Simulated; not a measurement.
System: GaAsO₄ (P3₁21, No. 152). Method: PBE (PAW).

Settings: plane-wave cutoff 500 eV, scalar-relativistic PAW data made under PBE.

Computed at the level's own relaxed cell.

Task: Give the computed volume per atom, equilibrium lattice constant a and c axis length.

Result: 
* **volume per atom**: 14.62 Å³/atom
* **equilibrium lattice constant a**: 5.112 Å
* **c axis length**: 11.630 Å

Note: the relaxation could not lower the start's symmetry, so the cell can be a saddle point above a distorted one; the volume lies 7 % above that of the published cell.

Computing time: around 19 core-minutes (rough).
